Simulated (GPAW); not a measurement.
Input and output of a self-consistent single point for the (111) slab of Yb (cut from a parent of space group no. 225; 2 atoms in the cell) (GPAW).

Level of theory: PBE, GPAW PAW datasets PBE (gpaw-data 1.0.1) (plane waves; GPAW).

The change in words: vacuum of 3 angstrom (first run: 14 Å). Reference geometry:
```
Yb
1.0
    3.89432     0.00000     0.00000
    1.94716     3.37258     0.00000
    0.00000     0.00000    17.17969
Yb
2
Direct
  0.00000   0.00000   0.40746
  0.33333   0.33333   0.59254
```

Reference input (self-consistent single point, DFT PBE, plane waves, GPAW PAW datasets PBE (gpaw-data 1.0.1)): mode = pw; ecut = 850 eV; xc = PBE; kpts = 5 5 1; mesh shift (steps) = 0 0 0; occupations.name = fermi-dirac; occupations.width = 0.1 eV; nbands = -8; convergence.density = 1e-05 e/electron; symmetry.symmorphic = false; symmetry.tolerance = 0.0005; maxiter = 100. This run's input differs from it in these lines:

```diff
@@ -7,5 +7,5 @@
                     [1.947160, 3.372580, 0.000000],
-                    [0.000000, 0.000000, 17.179692]],
-              scaled_positions=[[0.000000, 0.000000, 0.407458],
-                                [0.333333, 0.333333, 0.592542]],
+                    [0.000000, 0.000000, 6.179686]],
+              scaled_positions=[[0.000000, 0.000000, 0.242731],
+                                [0.333333, 0.333333, 0.757269]],
               pbc=True)
```

Output, abridged:

```
     iter     time        total  log10-change:
                         energy   eigst   dens
iter:   1 --:--:--    -9.399664
iter:   2 --:--:--    -2.112266   -0.55  -0.95
iter:   3 --:--:--    -1.969835   -2.02  -1.78
iter:   4 --:--:--    -6.002285   -0.82  -1.81
iter:   5 --:--:--    -2.907192   -1.76  -1.10
   [... 12 lines left out ...]
iter:  18 --:--:--    -1.804724   -3.93  -2.46
iter:  19 --:--:--    -1.713711   -2.80  -2.32
iter:  20 --:--:--    -1.744137   -4.07  -2.54
iter:  21 --:--:--    -1.755953   -4.33  -3.07
iter:  22 --:--:--    -1.760029c  -5.02  -2.74
iter:  23 --:--:--    -1.752786c  -5.12  -2.69
iter:  24 --:--:--    -1.734240   -4.07  -2.84
iter:  25 --:--:--    -1.739975c  -5.40  -3.33
iter:  26 --:--:--    -1.738376c  -5.67  -3.64
iter:  27 --:--:--    -1.737108c  -6.00  -3.81
iter:  28 --:--:--    -1.738372c  -6.70  -3.82
iter:  29 --:--:--    -1.738276c  -7.76c -4.26
iter:  30 --:--:--    -1.738317c  -7.14  -4.39
iter:  31 --:--:--    -1.738314c  -8.17c -4.71
iter:  32 --:--:--    -1.738312c  -8.52c -4.81
iter:  33 --:--:--    -1.738316c  -8.86c -5.04c
Converged after 33 iterations.

Dipole moment: (-2.656152, -1.533530, 0.000000) |e|*Ang

Energy contributions relative to reference atoms: (reference = -765170.545283)

Kinetic:        -56.486740
Potential:      +54.042463
External:        +0.000000
XC:              +0.308618
Entropy (-ST):   -0.310314
Local:           +0.552500
SIC:             +0.000000
--------------------------
Free energy:     -1.893474
Extrapolated:    -1.738316

Showing only first 2 kpts
 Kpt  Band  Eigenvalues  Occupancy
  0    22      5.04798    1.97361
  0    23      5.05147    1.97269
  0    24      5.71056    0.18044
  0    25      8.19328    0.00000

  1    22      5.03309    1.97722
  1    23      5.03871    1.97592
  1    24      5.59539    0.47761
  1    25      6.99061    0.00000

Fermi level: 5.47946

No gap
No difference between direct/indirect transitions
Energy (eV): -1.738316

Forces in eV/Ang:
  0 Yb    0.00000    0.00000    0.09639
  1 Yb   -0.00000    0.00000   -0.09639

Stress tensor:
     0.007473     0.000000    -0.000000
     0.000000     0.007473     0.000000
    -0.000000     0.000000     0.020004
Stress (GPa, Voigt): [ 1.1973  1.1973  3.2051  0.     -0.      0.    ]
```

The run converged in 33 iterations. GPAW prints stress with tension positive. Against the reference run the free energy drops by 128 meV/atom and the largest force goes from 0.321 to 0.096 eV/Å. A gap of 3 Å is no real vacuum: it is about as wide as the spacing of the two layers, so the periodic images bond and the cell is in effect a close-packed bulk crystal, sampled by only one k-point along the stacking axis. Its energy and forces are not those of an isolated slab, nor converged values for the bulk.

The starting cell has typed, rounded lattice constants, without a prior relaxation at this level. The slab is cut from that crystal, and its faces are unrelaxed. Its lattice was rescaled by up to half a per cent. Spin polarisation is off.

Cost on one core of a shared machine: roughly 40 s.
